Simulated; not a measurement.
Worked example: self-consistent single point of PdPt (R3m, 2 atoms in the cell) in the unnamed code.

Method: PBEsol, default PAW files made with PBE (plane waves; the unnamed code).

The change in words: lattice scaled by 0.98; kpoints.mp_grid.grid: 14 14 14 → 13 13 13; scf.occupations.width: 0.1 eV → 0.05 eV. Reference geometry:
```
PdPt
1.0
    1.37648     0.79471     4.53756
   -1.37648     0.79471     4.53756
    0.00000    -1.58943     4.53756
Pd Pt
1 1
Cartesian
  0.00000   0.00000   0.05000
  0.00000   0.00000   6.80635
```

Reference input (self-consistent single point, DFT, PBEsol, plane waves, default PAW files made with PBE): basis.ecutwfc = 420 eV; kpoints.mp_grid.grid = 14 14 14; hamiltonian.xc = pbesol; hamiltonian.pseudopotentials = {kind: paw} (the program's default PAW files); scf.occupations.method = fermi_dirac; scf.occupations.width = 0.1 eV. This run's input differs from it in these lines:

Unnamed-code input:
```diff
@@ -3,8 +3,8 @@
   lattice:
-    - [1.376483, 0.794712, 4.537565]
-    - [-1.376483, 0.794712, 4.537565]
-    - [0.000000, -1.589426, 4.537565]
+    - [1.348953, 0.778818, 4.446814]
+    - [-1.348953, 0.778818, 4.446814]
+    - [0.000000, -1.557637, 4.446814]
   atoms:
-    - { symbol: Pd, position_ang: [0.000000, -0.000000, 0.049999] }
-    - { symbol: Pt, position_ang: [0.000000, -0.000001, 6.806347] }
+    - { symbol: Pd, position_ang: [0.000000, -0.000000, 0.048999] }
+    - { symbol: Pt, position_ang: [0.000000, -0.000000, 6.670221] }
 basis:
@@ -12,3 +12,3 @@
 kpoints:
-  mp_grid: { grid: [14, 14, 14] }
+  mp_grid: { grid: [13, 13, 13] }
 hamiltonian:
@@ -17,3 +17,3 @@
 scf:
-  occupations: { method: fermi_dirac, width: 0.1 eV }
+  occupations: { method: fermi_dirac, width: 0.05 eV }
 output:
```

Output, abridged:

```
SCF iter   1: F=—  HF=-19290.477953 eV  |F-HF|=—  |Δ(HF+E_count)|=         —  Δρ=1.12e-2  dr2=3.37e-2  ethr=1.77e-3  ⟨swp⟩=5.8  Hψ=21255  notcnv=0
all-band conjugate gradients solve this SCF's bands
preconditioner: auto → Kerker (q_TF=auto, 2.844 Å⁻¹)
SCF iter   2: F=—  HF=-19290.473237 eV  |F-HF|=—  |Δ(HF+E_count)|=   4.72e-3  Δρ=4.41e-3  dr2=4.91e-3  ethr=9.35e-5  ⟨swp⟩=2.2  Hψ=7938  notcnv=0
SCF iter   3: F=—  HF=-19290.472125 eV  |F-HF|=—  |Δ(HF+E_count)|=   1.11e-3  Δρ=8.22e-4  dr2=1.26e-4  ethr=1.37e-5  ⟨swp⟩=2.1  Hψ=6853  notcnv=0
SCF iter   4: F=—  HF=-19290.472107 eV  |F-HF|=—  |Δ(HF+E_count)|=   1.77e-5  Δρ=1.59e-4  dr2=4.71e-6  ethr=3.51e-7  ⟨swp⟩=2.3  Hψ=7011  notcnv=0
SCF iter   5: F=—  HF=-19290.472100 eV  |F-HF|=—  |Δ(HF+E_count)|=   6.62e-6  Δρ=3.61e-5  dr2=3.99e-7  ethr=1.31e-8  ⟨swp⟩=1.1  Hψ=5193  notcnv=0
SCF iter   6: F=-19290.472100 eV  HF=-19290.472100 eV  |F-HF|=9.93e-9  |Δ(HF+E_count)|=   2.50e-8  Δρ=7.63e-6  dr2=1.84e-8  ethr=2.78e-10  ⟨swp⟩=4.3  Hψ=17545  notcnv=0
SCF 1 converged in 6 iterations: F = -19290.472100 eV  dr2 = 1.84e-8
Free energy (F): -19290.472100 eV
Internal energy: -19290.443834 eV  (E = F + TS)
E sigma→0 (E₀):  -19290.457967 eV
Entropy (-TS):   -0.028266 eV (-14.133 meV/atom)
Fermi energy:    23.309513 eV
--- Forces (eV/Å), atoms counted from 1 ---
  atom   1  Pd     0.00000000     0.00000003    -0.77178770
  atom   2  Pt     0.00000000    -0.00000003     0.77178723
--- Stress (GPa, compression-positive) ---
       15.550211       0.000000       0.000000
        0.000000      15.550211       0.000000
        0.000000       0.000000      14.028019
  P = ⅓ Tr σ = 15.0428 GPa (150.428 kbar)
  The stress holds the Pulay correction. Without it, at fixed plane waves, as pw.x and ABINIT print it: P = 14.9783 GPa
```

The run converged in 6 iterations. Against the reference run the free energy goes up by 61.3 meV/atom, the pressure goes from -1.63 to 15.04 GPa and the largest force goes from 0.577 to 0.772 eV/Å. The rise in free energy is not due to compression alone: the narrower smearing also shrinks the entropy term (-TS) from -56.4 to -14.1 meV/atom.

The starting cell comes from a database of computed structures (which also holds hypothetical and non-ambient phases and stackings), without a prior relaxation at this level. Its lattice was rescaled by up to half a per cent. One atom was moved a little off its site on purpose, which lowers the symmetry from R-3m to R3m. For this run, on top of that: lattice scaled by 0.98. Spin polarisation is off. With a pressure of about 15 GPa the cell is away from its equilibrium volume at this level. The unnamed code's pressure includes its estimate of the finite-basis (Pulay) stress.
